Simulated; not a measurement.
Take Mg2Ge in the anti-fluorite structure (space group Fm-3m, No. 225) as the base.

```
CELL_PARAMETERS angstrom
      0.00000     3.18361     3.18361
      3.18361     0.00000     3.18361
      3.18361     3.18361     0.00000
ATOMIC_POSITIONS crystal
  Ge 0.00000 0.00000 0.00000
  Mg 0.25000 0.25000 0.25000
  Mg 0.75000 0.75000 0.75000
```

Cartesian axes are those of the cell as printed.

The values are results of r2SCAN (plane waves to 500 eV, PAW, no SOC), not measurements.

Before the change:

| Property | Value |
|---|---|
| Smallest direct gap | 1.67 eV |
| Volume per atom | 21.51 Å³ |
| Pressure | -0.1 kbar |

Now apply this change: tensile biaxial strain of 0.69 % in the plane normal to [001], as in epitaxy on a mismatched substrate; the out-of-plane cell vector and the atoms relax.

Estimate the effect on the smallest direct gap, volume per atom and pressure.

The smallest direct gap falls by 0.10 eV (1.67 eV → 1.57 eV); the volume per atom grows by 0.25 Å³ (21.51 Å³ → 21.76 Å³); the pressure (mean of the normal stresses, compression positive) shrinks by 6.16 kbar to -6.2 kbar.

Stability against distortions was not tested.

The program is a code for electronic structure.
